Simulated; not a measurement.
Start from KF in the rock salt structure (space group Fm-3m, No. 225; a = 5.421 Å). Axes: x, y, z lie along the cube axes.

Level of theory: Kohn–Sham DFT with the PBE functional, run with PAW and 420 eV plane waves, no spin-orbit coupling.

Base values:

- Electron mass = 0.55 mₑ (at Γ)
- Valence-band top at Γ = 0.00, 0.00, 0.00 eV

It is then changed as follows: tensile biaxial strain of 2.50 % in the plane normal to [001], as in epitaxy on a mismatched substrate; the out-of-plane cell vector and the atoms relax.

What does the calculation give for the electron mass, valence-band top at Γ and out-of-plane strain after the change?

The electron mass becomes 0.58 mₑ out of plane, 0.55 mₑ in plane (at Γ) (base: 0.55 mₑ (at Γ)); the valence-band top at Γ (three highest levels, from the VBM) goes from 0.00, 0.00, 0.00 eV to 0.00, -0.04, -0.04 eV; the out-of-plane strain amounts to -1.14 %.

The levels and masses belong to the bands next to the band gap. Masses are band curvatures over ±0.01 Å⁻¹ around the edge. Whether these cells are dynamically stable was not tested.
